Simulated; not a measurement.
Partial pair distribution functions of a relaxed model of amorphous alumina (Al$_{28}$O$_{42}$), broadened by 0.06 Å; density 3.16 g/cm³. These are PBE, scalar-relativistic without spin-orbit coupling (plane waves to 420 eV, PAW) values and carry that method's errors.

Preparation: random packing, a CHGNet melt and quench, and a DFT relaxation. O atoms were pushed apart under 1.9 Å during the dynamics, to hinder bonds among them. The hot cell started wider than the set density and was brought back towards it in steps. It is the lowest in DFT energy of 8 quenches. It is a model cell: composition and starting density were chosen by hand, and all elements were melted together. No dispersion term was used. Its density started from a set value of 3.16 and ended at 3.16 g/cm³. Cooling (nominally 140 K/ps over its main leg) ran many orders faster than in experiment, which tends to leave more defects and strain. One small periodic cell is one sample of the glass; other quenches scatter about these values. The volume was held where the preparation left it and the shape relaxed, at a PBE pressure of 1.3 GPa. Stress components on the final sampling reach 1.3 GPa.

| r (Å) | g Al-O | g Al-Al | g O-O |
|---|---|---|---|
| 1.50 | 0.00 | 0.00 | 0.00 |
| 1.60 | 0.26 | 0.00 | 0.00 |
| 1.70 | 3.40 | 0.00 | 0.00 |
| 1.80 | 8.05 | 0.00 | 0.00 |
| 1.90 | 4.88 | 0.00 | 0.00 |
| 2.00 | 1.80 | 0.00 | 0.00 |
| 2.10 | 0.57 | 0.00 | 0.00 |
| 2.20 | 0.19 | 0.00 | 0.00 |
| 2.30 | 0.19 | 0.00 | 0.03 |
| 2.40 | 0.18 | 0.00 | 0.46 |
| 2.50 | 0.06 | 0.02 | 1.35 |
| 2.60 | 0.20 | 0.20 | 2.06 |
| 2.70 | 0.27 | 0.71 | 2.91 |
| 2.80 | 0.25 | 1.63 | 3.12 |
| 2.90 | 0.22 | 1.97 | 3.05 |
| 3.00 | 0.29 | 2.26 | 2.29 |
| 3.10 | 0.49 | 3.32 | 1.52 |
| 3.20 | 0.52 | 3.02 | 0.69 |
| 3.30 | 0.85 | 2.37 | 0.35 |
| 3.40 | 1.03 | 1.64 | 0.54 |
| 3.50 | 1.16 | 1.11 | 0.63 |
| 3.60 | 1.40 | 0.83 | 0.61 |
| 3.70 | 1.29 | 0.64 | 0.61 |
| 3.80 | 1.32 | 0.40 | 0.65 |
| 3.90 | 1.56 | 0.26 | 0.64 |
| 4.00 | 1.59 | 0.48 | 0.56 |
| 4.10 | 1.52 | 0.55 | 0.59 |
| 4.20 | 1.22 | 0.55 | 0.67 |
| 4.30 | 1.24 | 0.50 | 0.63 |
| 4.40 | 1.29 | 0.77 | 0.77 |

Within 2.46 Å each Al has 4.71 O neighbours on average.
